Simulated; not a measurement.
# KTaO3, response to strain

Take KTaO3 in the cubic perovskite structure (space group Pm-3m, No. 221; a = 3.9520 Å) as the base. Axes: x, y, z lie along the cube axes.

Strains are applied to the cell, and under biaxial strain the out-of-plane vector relaxes. The strained cells keep the symmetry R-3m, which fixes every atom on its site, so polar shifts and octahedral tilts are left out.

Method: LDA, PAW, cutoff 420 eV, without spin-orbit coupling.

```tsv
change	ratio −ε⊥/ε∥	smallest direct gap
base	–	2.73 eV
biaxial strain +0.50 %, plane normal [111], relaxed out of plane	–	2.68 eV
biaxial strain +1.00 %, plane normal [111], relaxed out of plane	0.84	2.62 eV
biaxial strain +1.50 %, plane normal [111], relaxed out of plane	0.83	2.57 eV
biaxial strain +2.00 %, plane normal [111], relaxed out of plane	0.82	2.51 eV
biaxial strain +2.50 %, plane normal [111], relaxed out of plane	0.81	2.46 eV
```

Spin-orbit coupling, missing from the scalar runs, can matter with Ta. No phonon test of stability was made.
